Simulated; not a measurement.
Base system: As in the A7 type structure (space group R-3m, No. 166; a = 3.746 Å, c = 9.752 Å (hexagonal axes); layered).

Computed with PBEsol-D3(BJ)/PAW, no SOC.

Free-standing slabs (2 atom(s) a layer) normal to the stacking axis with 15 Å of vacuum; in-plane cell relaxed.

One change was made to it. Results:

The excess energy per area of both faces (slab less bulk energy over the cell's area: twice a surface energy) amounts to 1.2 J/m² (uncertain by up to 0.1 J/m²); the in-plane lattice parameter a drops by 0.114 bohr (7.078 bohr → 6.964 bohr); the shortest interatomic distance drops by 0.043 bohr (4.758 bohr → 4.715 bohr).

### Question
Which change produced these results?
A. 2 layers
B. 3 layers
C. 4 layers
D. 1 layer

### Answer
C, 4 layers. For comparison, the in-plane lattice parameter a in the other runs: 3 layers gives 6.918 bohr; 1 layer gives 6.647 bohr; 2 layers gives 6.857 bohr.

The excess energy carries the mismatch between the slab's and the bulk's meshes. Stability against distortions was not tested.
